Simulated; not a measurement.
Structures of equal composition on the (000-1) surface of 4H silicon carbide (C plane on top): (√3x√3)R30° Ag adatom at H3; (√3x√3)R30° Ag adatom at T4. The slabs share one bottom face, and each structure is named by its start. These are constructed structures in small cells; real faces may alloy, dewet or reconstruct in larger ones, and not all known structures of the face are among them. Slabs of about 11 Å, Fermi-Dirac smearing of 0.025 eV. Bottom of the slabs: H caps. Relaxed from the named starts with such symmetry as they have, on meshes of like density; energies extrapolated to zero smearing; spin only where a row says so; no spin-orbit coupling, no U. Brackets mark spin-polarised runs, whose order is one that fits the cell. Where a second, spin-polarised start was run, the lower counts.

Method: r2SCAN, at the PBE geometry (plane waves to 500 eV, PAW).

Q: Rank these by energy per 1x1 cell (lowest first), as r2SCAN, at the PBE geometry gives it.

A: (√3x√3)R30° Ag adatom at H3 (0.000 eV, no gap on the mesh), (√3x√3)R30° Ag adatom at T4 (0.046 eV, no gap on the mesh)
